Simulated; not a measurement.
```xyz
28
Lattice="4.0776 0.0000 0.0000 0.0000 5.7506 0.0000 0.0000 0.0000 27.4065" Properties=species:S:1:pos:R:3 pbc="T T T"
Ge     0.0000    -0.0533     0.0938
Ge     2.0388     1.3920    -0.0390
Ge     2.0388     2.6764     2.0820
Ge     0.0000     4.1232     2.0581
Ge     0.0000    -0.1727     4.1023
Ge     2.0388     1.2693     4.1246
Ge     2.0388     2.6998     6.1544
Ge     0.0000     4.1423     6.1544
Ge     0.0000    -0.1727     8.2065
Ge     2.0388     1.2693     8.1841
Ge     2.0388     2.6764    10.2267
Ge     0.0000     4.1232    10.2506
Ge     0.0000    -0.0533    12.2150
Ge     2.0388     1.3920    12.3477
Zn     2.0388     2.9777    14.2142
S      0.0000     4.4201    14.2549
Zn     0.0000     0.2108    16.1329
S      2.0388     1.5609    16.1562
Zn     2.0388     3.0610    18.0043
S      0.0000     4.4360    17.9809
Zn     0.0000     0.1795    19.8576
S      2.0388     1.5573    19.8576
Zn     2.0388     3.0610    21.7109
S      0.0000     4.4360    21.7343
Zn     0.0000     0.2108    23.5823
S      2.0388     1.5609    23.5590
Zn     2.0388     2.9777    25.5010
S      0.0000     4.4201    25.4603
```

Methods: PBE (plane waves to 420 eV, PAW); HSE06 (plane waves to 420 eV, PAW); HSE06 with spin-orbit coupling (plane waves to 420 eV, PAW). Geometries and values that name no level are of the first. Values not marked SOC have no spin–orbit coupling; PBE gaps are too small against experiment. Its k-point mesh 8×6×1, Fermi–Dirac width 0.01 eV. HSE06 ran on meshes of its own (4×3×1, 5×4×5, 4×3×4, 4×3×5); its edges and gaps are taken over the mesh and over extra points off it, mostly where PBE has its edges.

**Question.** This cell holds two materials in layers. Name them, and give its gap and band alignment.

**Answer.** A (110) superlattice of 7 layers of Ge and 7 of ZnS (both in the zinc blende type), in-plane lattice that of Ge; the cell holds Ge14Zn7S7; the substrate's cell, relaxed on its own mesh, departs from cubic by 0.3 %. Offsets are the edge of ZnS less that of Ge.
strain of bulk ZnS held on this lattice, in plane and along the normal: +5.93 and +5.64 %, then -3.21 %
PBE gap of the superlattice over the mesh and listed points off it: under 0.05 eV
HSE06 gap of the superlattice over the mesh and listed points off it: 0.53 eV
HSE06+SOC gap of the superlattice over the mesh and listed points off it: 0.50 eV
valence offset with the HSE06 line-up: -1.98 eV
conduction offset with the HSE06 line-up: +0.22 eV
valence offset (HSE06+SOC): -2.06 eV
conduction offset (HSE06+SOC): +0.20 eV
alignment (HSE06+SOC): type I (straddling)
